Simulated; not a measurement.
Elastic constant C12 of antifluorite Li2S at several levels of theory

No measured value is used here.

| level (code) | value (GPa) | cell (Å³/atom) |
|---|---|---|
| LDA | 23.0 | 14.38 |
| PBE | 18.9 | 15.48 |
| PBEsol | 20.2 | 15.07 |
| r²SCAN | ___ | 15.35 |
| HSE06 | 20.1 | 15.21 |

**Question.** Fill in the missing entries.

**Answer.** 
- r²SCAN, value (GPa): 19.5

Each level is taken at its own relaxed cell. Cutoffs and k meshes differ between the levels. The program's density-functional and Hartree–Fock values are scalar-relativistic unless marked +SOC, with PAW data made under PBE.
